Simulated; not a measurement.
# CsPbBr3, response to strain

Take CsPbBr₃ in the cubic perovskite structure (space group Pm-3m, No. 221; a = 5.770 Å) as the base.

Strains are applied to the cell and any free atomic positions relax.

Level of theory: LDA (PAW, scalar-relativistic without spin-orbit coupling).

| isotropic strain (%) | pressure (GPa) |
|---|---|
| 0 | 0.0 |
| 0.6 | ? |
| 1.2 | -0.8 |
| 1.8 | -1.2 |
| 2.4 | -1.5 |
| 3 | -1.8 |

**Question.** Fit P = P₀ − Bδ + Cδ² with δ = (1 + ε)³ − 1 to the rows shown and predict the withheld row.

**Answer.** Least squares on the printed values gives P₀ = 0.0 GPa, B = 24.5 GPa, C = 54.2 GPa (largest residual 0.0 GPa); this predicts -0.4 GPa, and the run gives -0.4 GPa, in agreement.

Whether these cells are dynamically stable was not tested. Many cubic perovskites are stable only at high temperature; tilts and polar distortions were not tested. This is not the structure that CsPbBr3 has at room temperature and ambient pressure.
